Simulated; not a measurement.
## By hand: energy of the reaction between neutral defects in SiC (4H, P6₃mc)

This concerns the energy of the reaction between neutral defects in SiC (4H, P6₃mc). Reaction: cell B + Si (diamond) → cell A + C (graphite). The sign is products less reactants.

A: a supercell of 72 sites of SiC (4H, P6₃mc) with one empty Si site amid 4 C; one empty C site amid 4 Si; Si off the lattice sites (3 C at 1.88 Å and 1 Mo at 2.19 Å and 3 Si at 2.33 Å); Mo off the lattice sites (4 Si at 2.19–2.38 Å and 3 C at 2.47 Å); the closest two of these centres are 0.8 Å apart, the farthest 3.0 Å; spin state with PBE: run without spin.

B: a supercell of 72 sites of SiC (4H, P6₃mc) with Mo on a Si site (4 C at 2.02 Å); spin state with PBE: net moment 2.0 μB a cell.

The program with PAW potentials; structures come from PBE+D3(BJ) relaxations, nuclei static, no net charge. The program runs with its default PAW set. Other levels take these structures. The lattices are those relaxed with PBE+D3(BJ), so at other levels the solids can be strained, which adds to the spread. Larger cells are relaxed from a start prepared with the learned potential CHGNet, on a coarser mesh till forces fall under 0.03 eV/Å, which some starts already meet. The PAW files were made for PBE and serve at the other functionals too. Space groups of crystals are read within 0.01 Å. Cell A was run without spin, so a magnetic state of it was not tried; if one lies lower, the reaction energy is lower too. The spin state of cell B is the one reached, not a proven ground state.

Total energies of the cells in eV, at zero smearing width. They compare only within one column; the weights balance every element.

```tsv
cell	atoms	weight	r2SCAN+D4	PBEsol
A: SiC:Mo_i + Si_i + V_C + V_Si	72	+1	-36802.56916	-35914.85920
B: SiC:Mo_Si	72	−1	-36421.48485	-35545.17921
C (graphite)	4	+1/4	-1006.96431	-986.75221
Si (diamond)	2	−1/2	-1278.37031	-1242.98375
```

r2SCAN+D4: (-36802.56916) − (-36421.48485) + 1/4 × (-1006.96431) − 1/2 × (-1278.37031) = 6.360 eV.

PBEsol: (-35914.85920) − (-35545.17921) + 1/4 × (-986.75221) − 1/2 × (-1242.98375) = 5.124 eV.

What follows from the r2SCAN+D4 value: Per mole of the reaction as written, 6.360 eV × 96.485 = 613.6 kJ.
